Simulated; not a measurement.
KF, pressure series

Start from KF in the rock salt structure (space group Fm-3m, No. 225; a = 5.4208 Å).

Cell and atoms are relaxed at each pressure.

Calculations: PBE (plane waves to 420 eV, PAW, without spin-orbit coupling).

```
change              electron mass  lattice parameter a    band gap
-----------------  --------------  -------------------  ----------
base               0.55 mₑ (at Γ)              5.421 Å     5.96 eV
pressure −2 GPa    0.56 mₑ (at Γ)              5.574 Å     5.56 eV
pressure −1 GPa    0.56 mₑ (at Γ)              5.489 Å     5.78 eV
pressure 0.9 GPa   0.55 mₑ (at Γ)              5.369 Å     6.11 eV
pressure 2.1 GPa   0.54 mₑ (at Γ)              5.310 Å     6.28 eV
pressure 4.5 GPa   0.54 mₑ (at Γ)              5.214 Å     6.59 eV
pressure 9 GPa     0.53 mₑ (at Γ)              5.082 Å     7.05 eV
pressure 15 GPa    0.52 mₑ (at Γ)              4.956 Å     7.51 eV
pressure 22.5 GPa  0.51 mₑ (at Γ)              4.841 Å     7.93 eV
pressure 30 GPa        (withheld)           (withheld)  (withheld)
```

Q: What belongs in the blanks?

A: 
- pressure 30 GPa, electron mass: 1.3 mₑ along k, 0.55 mₑ across (at X)
- pressure 30 GPa, lattice parameter a: 4.752 Å
- pressure 30 GPa, band gap: 8.00 eV

Load acts through the strain it causes; cell and atoms are relaxed under it. Effective masses come from finite differences of ±0.01 Å⁻¹. Along k means along the line from Γ to the band edge. Whether these cells are dynamically stable was not tested. No other phases were tried under pressure.

The program is an electronic-structure code.
